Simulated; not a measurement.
Starting geometry of a relaxation of a model of amorphous Ga24O39Mo, as a machine-learned potential (CHGNet) left it. It is a model cell: composition and starting density were chosen by hand, and all elements were melted together.

```yaml
crystal:
  lattice:
    - [9.29356, 0.00000, 0.00000]
    - [0.00000, 9.29356, 0.00000]
    - [0.00000, 0.00000, 9.29356]
  atoms:
    - { symbol: Ga, position: [0.67292, 0.40626, 0.72551] }
    - { symbol: Ga, position: [0.66367, 0.83645, 0.57168] }
    - { symbol: Ga, position: [0.22209, 0.56249, 0.33007] }
    - { symbol: Ga, position: [0.90939, 0.06987, 0.19777] }
    - { symbol: Ga, position: [0.15211, 0.06993, 0.59301] }
    - { symbol: Ga, position: [0.84201, 0.13904, 0.54743] }
    - { symbol: Ga, position: [0.50143, 0.09366, 0.66847] }
    - { symbol: Ga, position: [0.43533, 0.94223, 0.03744] }
    - { symbol: Ga, position: [0.66560, 0.73049, 0.90424] }
    - { symbol: Ga, position: [0.09458, 0.80077, 0.08429] }
    - { symbol: Ga, position: [0.47897, 0.26147, 0.92119] }
    - { symbol: Ga, position: [0.94789, 0.60210, 0.79904] }
    - { symbol: Ga, position: [0.18954, 0.38256, 0.71766] }
    - { symbol: Ga, position: [0.34135, 0.60174, 0.96957] }
    - { symbol: Ga, position: [0.88761, 0.40360, 0.38565] }
    - { symbol: Ga, position: [0.35462, 0.88732, 0.40597] }
    - { symbol: Ga, position: [0.16610, 0.09964, 0.93275] }
    - { symbol: Ga, position: [0.98649, 0.77001, 0.42976] }
    - { symbol: Ga, position: [0.38734, 0.61659, 0.61721] }
    - { symbol: Ga, position: [0.55923, 0.44005, 0.42498] }
    - { symbol: Ga, position: [0.94611, 0.90069, 0.74964] }
    - { symbol: Ga, position: [0.89012, 0.25186, 0.88711] }
    - { symbol: Ga, position: [0.59437, 0.53145, 0.15382] }
    - { symbol: Ga, position: [0.68294, 0.85081, 0.23742] }
    - { symbol: O, position: [0.46740, 0.78680, 0.55110] }
    - { symbol: O, position: [0.88093, 0.10805, 0.74832] }
    - { symbol: O, position: [0.26475, 0.26467, 0.87778] }
    - { symbol: O, position: [0.47734, 0.88995, 0.23994] }
    - { symbol: O, position: [0.01020, 0.41566, 0.82809] }
    - { symbol: O, position: [0.73199, 0.85284, 0.76063] }
    - { symbol: O, position: [0.97693, 0.71812, 0.63938] }
    - { symbol: O, position: [0.43285, 0.17498, 0.11384] }
    - { symbol: O, position: [0.00405, 0.56150, 0.36139] }
    - { symbol: O, position: [0.72850, 0.01589, 0.14597] }
    - { symbol: O, position: [0.23354, 0.94786, 0.04624] }
    - { symbol: O, position: [0.34540, 0.02917, 0.55997] }
    - { symbol: O, position: [0.79301, 0.34310, 0.56603] }
    - { symbol: O, position: [0.27876, 0.56712, 0.78420] }
    - { symbol: O, position: [0.99818, 0.16055, 0.03374] }
    - { symbol: O, position: [0.22995, 0.06775, 0.32017] }
    - { symbol: O, position: [0.70138, 0.30226, 0.91000] }
    - { symbol: O, position: [0.65436, 0.04147, 0.54636] }
    - { symbol: O, position: [0.57633, 0.53716, 0.59594] }
    - { symbol: O, position: [0.50152, 0.28939, 0.71390] }
    - { symbol: O, position: [0.44907, 0.55463, 0.29660] }
    - { symbol: O, position: [0.46745, 0.26029, 0.40918] }
    - { symbol: O, position: [0.46613, 0.76194, 0.93744] }
    - { symbol: O, position: [0.69904, 0.69439, 0.10407] }
    - { symbol: O, position: [0.70831, 0.43198, 0.28750] }
    - { symbol: O, position: [0.20890, 0.36582, 0.24047] }
    - { symbol: O, position: [0.97841, 0.76555, 0.92143] }
    - { symbol: O, position: [0.47872, 0.45837, 0.00642] }
    - { symbol: O, position: [0.75140, 0.56838, 0.82581] }
    - { symbol: O, position: [0.13667, 0.98285, 0.77473] }
    - { symbol: O, position: [0.76422, 0.77987, 0.40883] }
    - { symbol: O, position: [0.49286, 0.05409, 0.87294] }
    - { symbol: O, position: [0.90756, 0.20192, 0.35258] }
    - { symbol: O, position: [0.20934, 0.63845, 0.11393] }
    - { symbol: O, position: [0.98457, 0.87856, 0.23176] }
    - { symbol: O, position: [0.20165, 0.75974, 0.39834] }
    - { symbol: O, position: [0.11505, 0.25926, 0.58146] }
    - { symbol: O, position: [0.98179, 0.96951, 0.52744] }
    - { symbol: O, position: [0.27251, 0.48913, 0.52082] }
    - { symbol: Mo, position: [0.33109, 0.22237, 0.27500] }
```

These are PBE, scalar-relativistic without spin-orbit coupling (plane waves to 420 eV, PAW) values and carry that method's errors. Sampling: the zone centre alone; Fermi-Dirac width 0.02 eV; no spin polarisation. The cell may change its shape at fixed volume.

Neighbours within Ga-Ga 2.68 Å, Ga-O 2.46 Å, Ga-Mo 2.86 Å, O-O 1.58 Å, O-Mo 2.42 Å, Mo-Mo 3.04 Å count as bonded. Two cations that share two anions don't count as bonded, nor two that share one unless they lie closer than Ga-Ga 2.61 Å, Ga-Mo 2.78 Å, Mo-Mo 2.95 Å.

Question: What does the relaxation do?

Answer: The energy falls by 12 meV/atom in 20 steps, and the largest force component goes from 0.78 to 0.013 eV/Å. The calculation finished and met its thresholds. Stress components of up to 0.1 GPa stay. Mean coordination at one set of cut-offs (metal atoms count anions alone where O, N, F or Cl are present): Ga 4.54 to 4.54, O 2.90 to 2.90, Mo 4.00 to 4.00. A later run seeded with moments lost them.

Question: Which 12 atoms move most, and how (Å, apart from the cell's own change and a common shift)?

Answer: 
```
atom     dx     dy     dz
----  -----  -----  -----
Ga20  -0.49   0.28  -0.02
O63    0.23   0.20  -0.22
O40   -0.31   0.19   0.01
O45    0.03   0.27  -0.24
Ga13   0.00  -0.15   0.31
O61    0.23   0.06   0.06
O46   -0.20   0.13  -0.04
O49   -0.18   0.03   0.13
Ga14   0.09  -0.08   0.15
Ga19   0.00   0.05   0.18
O27    0.05  -0.07   0.17
Ga15  -0.18   0.02   0.00
```
